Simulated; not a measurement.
# WSi₂ (model structure, from the fluorite type, Fm-3m, No. 225): properties by level of theory

```json
[
 {"level (code)": "LDA", "lattice parameter a (Å)": "5.797", "cohesive energy (eV/atom)": "6.46"},
 {"level (code)": "PBE", "lattice parameter a (Å)": "5.892", "cohesive energy (eV/atom)": "5.32"},
 {"level (code)": "PBEsol", "lattice parameter a (Å)": "5.834", "cohesive energy (eV/atom)": "5.88"},
 {"level (code)": "PBE-D3(BJ)", "lattice parameter a (Å)": "5.828", "cohesive energy (eV/atom)": "5.78"},
 {"level (code)": "r²SCAN", "lattice parameter a (Å)": "5.853", "cohesive energy (eV/atom)": "5.17"}
]
```

The program's density-functional and Hartree–Fock values are scalar-relativistic unless marked +SOC, with PAW data made under PBE.

A model structure was made by putting elements into a prototype or built by hand; it is no filed structure, need not be a known phase, and can be a saddle point held by its symmetry.

The program is a quantum-chemistry and plane-wave code.
